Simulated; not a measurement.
## Response to strain in SnO2

The parent structure is SnO2 in the rutile structure (space group P4_2/mnm, No. 136; a = 4.828 Å, c = 3.238 Å). Axes: x, y, z lie along a, b, c of the conventional cell.

Strains are applied to the cell and any free atomic positions relax; under biaxial strain the out-of-plane vector relaxes too; under stress the whole cell relaxes.

Calculations: PBE/PAW, without spin-orbit coupling, earlier PAW set.

Notes on the quantities. electron mass: principal values.

```tsv
change	electron mass	volume per atom
base	0.16, 0.17, 0.17 mₑ (at Γ)	12.58 Å³
biaxial strain −2.95 %, plane normal [001], relaxed out of plane	0.17, 0.17, 0.17 mₑ (at Γ)	12.11 Å³
biaxial strain −2.02 %, plane normal [001], relaxed out of plane	0.16, 0.17, 0.17 mₑ (at Γ)	12.25 Å³
biaxial strain +1.36 %, plane normal [001], relaxed out of plane	0.16, 0.17, 0.17 mₑ (at Γ)	?
isotropic strain +6.00 %	–	14.98 Å³
uniaxial strain ε_yy = +3.37 %	0.15, 0.16, 0.16 mₑ (at Γ)	13.00 Å³
uniaxial stress, 0.5 GPa compression along z	0.16, 0.17, 0.17 mₑ (at Γ)	12.57 Å³
```

Problem. Some entries are withheld; estimate them.

Solution. 
- biaxial strain +1.36 %, plane normal [001], relaxed out of plane, volume per atom: 12.81 Å³

The levels and masses belong to the bands next to the band gap. Masses are band curvatures over ±0.01 Å⁻¹ around the edge. Beyond what the load breaks, stability against distortions was not tested. The final runs are not spin-polarised.
